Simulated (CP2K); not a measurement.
CP2K run on ZnGa₂Se₄ (I-4, 7 atoms in the cell): self-consistent single point.

Method: LDA (Pade form), GPW, DZVP-MOLOPT-SR-GTH basis, GTH-PADE potentials (GTH_POTENTIALS) run with CP2K 2026.2.

```xyz
7
Lattice="6.6297 0.0000 0.0000 2.1188 6.2820 0.0000 -4.3742 -3.1410 3.8669" Properties=species:S:1:pos:R:3 pbc="T T T"
Zn     4.3742     3.1410     0.0000
Ga     1.0594     3.1410     1.9334
Ga     0.0000     0.0000     0.0000
Se     4.3615     0.7179     0.0833
Se     5.4820     4.0390     1.9608
Se    -2.3000     0.7624     3.7836
Se     1.2050     0.7627     1.9061
```

Reference input (self-consistent single point, DFT PBEsol, GPW, DZVP-MOLOPT-SR-GTH basis, GTH-PBE potentials (GTH_POTENTIALS)): CUTOFF = 600 Ry; REL_CUTOFF = 60 Ry; SMEAR/METHOD = FERMI_DIRAC; ELECTRONIC_TEMPERATURE = 580.23 K; KPOINTS/SCHEME = MONKHORST-PACK 3 3 3; XC_FUNCTIONAL = PBE:PBESOL; Zn/BASIS_SET = DZVP-MOLOPT-SR-GTH; Zn/POTENTIAL = GTH-PBE-q12; Ga/BASIS_SET = DZVP-MOLOPT-SR-GTH; Ga/POTENTIAL = GTH-PBE-q13; Se/BASIS_SET = DZVP-MOLOPT-SR-GTH; Se/POTENTIAL = GTH-PBE-q6. This run's input differs from it in these lines:

```diff
@@ -42,6 +42,3 @@
     &XC
-      &XC_FUNCTIONAL
-        &PBE
-          PARAMETRIZATION PBESOL
-        &END PBE
+      &XC_FUNCTIONAL PADE
       &END XC_FUNCTIONAL
@@ -82,3 +79,3 @@
       BASIS_SET DZVP-MOLOPT-SR-GTH
-      POTENTIAL GTH-PBE-q12
+      POTENTIAL GTH-PADE-q12
     &END KIND
@@ -86,3 +83,3 @@
       BASIS_SET DZVP-MOLOPT-SR-GTH
-      POTENTIAL GTH-PBE-q13
+      POTENTIAL GTH-PADE-q13
     &END KIND
@@ -90,3 +87,3 @@
       BASIS_SET DZVP-MOLOPT-SR-GTH
-      POTENTIAL GTH-PBE-q6
+      POTENTIAL GTH-PADE-q6
     &END KIND
```

Output (repeated stretches shortened):

```
 SCF WAVEFUNCTION OPTIMIZATION

  Step     Update method      Time    Convergence         Total energy    Change
     1 NoMix/Diag. 0.40E+00      -     1.60763709      -247.9881704778 -2.48E+02
     2 Broy./Diag. 0.40E+00      -     0.11856877      -248.1415416601 -1.53E-01
     3 Broy./Diag. 0.40E+00      -     0.03630434      -247.7005573576  4.41E-01
     4 Broy./Diag. 0.40E+00      -     0.01237829      -247.6781591186  2.24E-02
     5 Broy./Diag. 0.40E+00      -     0.00263806      -247.6648037530  1.34E-02
     6 Broy./Diag. 0.40E+00      -     0.00076693      -247.6556102867  9.19E-03
   [... 3 lines left out ...]
    10 Broy./Diag. 0.40E+00      -     0.00000266      -247.6514813682 -3.49E-05
    11 Broy./Diag. 0.40E+00      -     0.00000094      -247.6514781448  3.22E-06
    12 Broy./Diag. 0.40E+00      -     0.00000020      -247.6514766257  1.52E-06
    13 Broy./Diag. 0.40E+00      -     0.00000006      -247.6514768233 -1.98E-07
  *** SCF run converged in    13 steps ***

  Overlap energy of the core charge distribution:               0.00000004061020
  Self energy of the core charge distribution:               -353.88842425414487
  Core Hamiltonian energy:                                    100.99318006305187
  Hartree energy:                                              42.20936035109294
  Exchange-correlation energy:                                -36.96559302166683
  Electronic entropic energy:                                  -0.00000000219761
  Fermi energy:                                                 0.14857224564653

  Total energy:                                              -247.65147682325431
  Total energy (extrapolated to T->0):                       -247.65147682215550

                     Mulliken Population Analysis

   [... lines left out ...]

 STRESS| Analytical stress tensor [bar]
 STRESS|                        x                   y                   z
 STRESS|      x        1.30236294478E+04  -8.57976622479E+02   1.81379481332E-02
 STRESS|      y       -8.57976622479E+02   1.36024452373E+04  -2.43658891089E-02
 STRESS|      z        1.81379481332E-02  -2.43658891089E-02   1.42186005191E+04
 STRESS| 1/3 Trace                                             1.36148917347E+04
```

The run converged in 13 iterations. Against the reference run the pressure goes from 4.23 to 1.36 GPa, the largest force goes from 0.610 to 0.392 eV/Å and the gap on the mesh goes from 1.569 to 1.492 eV.

The starting cell comes from a database of computed structures (which also holds hypothetical and non-ambient phases and stackings), without a prior relaxation at this level. Its lattice was rescaled by a random factor within 2.5 % of one. Values carry the incompleteness of an atom-centred basis.

Cost on one core of a shared machine: roughly 2 min.
